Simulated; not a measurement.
Abridged output:

```
Relaxation: its limit of steps is 50 (relax.max_steps)
Pseudopotential: Mg, paw, valence charge 10
Pseudopotential: Ge, paw, valence charge 14
Crystal: 3 atoms, lattice volume = 64.048 Å³
Basis set: ecut = 420 eV, 1243 PW (Γ), exchange–correlation on 64×64×60 points (8 copies of the dense FFT grid, shifted against one another)
Bands: 21, of which v1, the nominal top of the filled ones, is band 17 counted from 1 (16 counted from 0)
Symmetry: 12 space group operations
k-points: 231 of 2197
Functional: x = slater, c = lda
SCF iter   1: F=—  HF=-8019.856538 eV  |F-HF|=—  |Δ(HF+E_count)|=         —  Δρ=7.50e-3  dr2=2.96e-2  ethr=1.77e-3  ⟨swp⟩=6.0  Hψ=21358  notcnv=0
SCF iter   2: F=—  HF=-8019.845798 eV  |F-HF|=—  |Δ(HF+E_count)|=   1.07e-2  Δρ=4.04e-3  dr2=1.30e-2  ethr=8.72e-5  ⟨swp⟩=3.0  Hψ=10919  notcnv=0
SCF 1 converged in 8 iterations: F = -8019.842715 eV  dr2 = 6.88e-9
relax step   1: F+E_penalty+E_count = -8019.84271481 eV  Δ(F+E_penalty+E_count) = +0.000e0 eV  max|allowed force component| = 6.188e-2 eV/Å  Δτ_max = 0.0000 Å  P = -1.549 GPa  Ω = 64.048 Å³  fix = [a, b, gamma]  reactions: a -2.506, b -2.506 GPa  (8 SCF iters, dr2 threshold 1.00e-7 eV, accepted)
[... steps on the carried basis left out ...]
relax step   4: F+E_penalty+E_count = -8019.84344479 eV  Δ(F+E_penalty+E_count) = -4.306e-6 eV  max|allowed force component| = 4.743e-5 eV/Å  Δτ_max = 0.0002 Å  P = -1.668 GPa  Ω = 64.165 Å³  energy of the carried Pulay correction = -7.229e-6 eV  fix = [a, b, gamma]  reactions: a -2.502, b -2.502 GPa  (4 SCF iters, dr2 threshold 9.32e-9 eV, accepted)
Crystal: 3 atoms, lattice volume = 64.165 Å³
SCF iter   1: F=—  HF=-8019.843429 eV  |F-HF|=—  |Δ(HF+E_count)|=         —  Δρ=1.76e-4  dr2=4.15e-7  ethr=3.64e-8  ⟨swp⟩=3.4  Hψ=34428  notcnv=0
SCF iter   2: F=—  HF=-8019.843446 eV  |F-HF|=—  |Δ(HF+E_count)|=   1.66e-5  Δρ=8.91e-5  dr2=1.08e-7  ethr=1.22e-9  ⟨swp⟩=1.9  Hψ=5551  notcnv=0
SCF 5 converged in 7 iterations: F = -8019.843452 eV  dr2 = 9.10e-13
SCF converged after 7 iterations
Free energy (F): -8019.843452 eV
Internal energy: -8019.842580 eV  (E = F + TS)
E sigma→0 (E₀):  -8019.843016 eV
Entropy (-TS):   -0.000872 eV (-0.291 meV/atom)
Fermi energy:    6.889999 eV
--- Forces (eV/Å), atoms counted from 1 ---
  atom   1  Mg    -0.00000000    -0.00000000    -0.00005391
  atom   2  Mg     0.00000000     0.00000000     0.00005391
  atom   3  Ge    -0.00000000    -0.00000000     0.00000000
--- Stress (GPa, compression-positive) ---
       -2.502234      -0.000000       0.000000
       -0.000000      -2.502234       0.000000
        0.000000       0.000000      -0.000021
  P = ⅓ Tr σ = -1.6682 GPa (-16.682 kbar)
--- Relaxed structure (4 steps of the walk, 4 accepted, 1 SCFs on fresh bases) ---
  cell:  # Å, volume = 64.1646 Å³
    - [4.537681324129555, -2.8867428816705134e-11, -4.211182646027926e-11]
    - [2.2688406620897776, 3.9297473009599706, -2.105591324349226e-11]
    - [2.2688406620898385, -1.3099157670059018, 3.5982944406374218]
  atoms:
    - { symbol: Mg, position: [0.498171423452929, 0.25091428827353546, 0.7527428648206064] }
    - { symbol: Mg, position: [0.5018285765470706, 0.749085711726465, 0.24725713517939388] }
    - { symbol: Ge, position: [-2.6831834243080756e-19, 1.341591712134619e-19, 4.024775136403856e-19] }
```

Question: What was computed, and what are the main results?

Answer: Mg2Ge, 3 atoms in the cell, with Kohn–Sham DFT with the LDA functional, run with PAW and 420 eV plane waves, without spin-orbit coupling. The last SCF converged to F = -8019.843452 eV, or -2673.2812 eV per atom, at a pressure of -1.67 GPa. The total energy compares only with runs of the same code, potentials and settings.

The cells carry an imposed strain or load. Stability against distortions was not tested. All final runs are without spin polarisation. The cell was made from Mg2Ge in the anti-fluorite structure (space group Fm-3m, No. 225) by this change: biaxial strain +2.08 %, plane normal [111], relaxed out of plane.

Keys are those of the program.
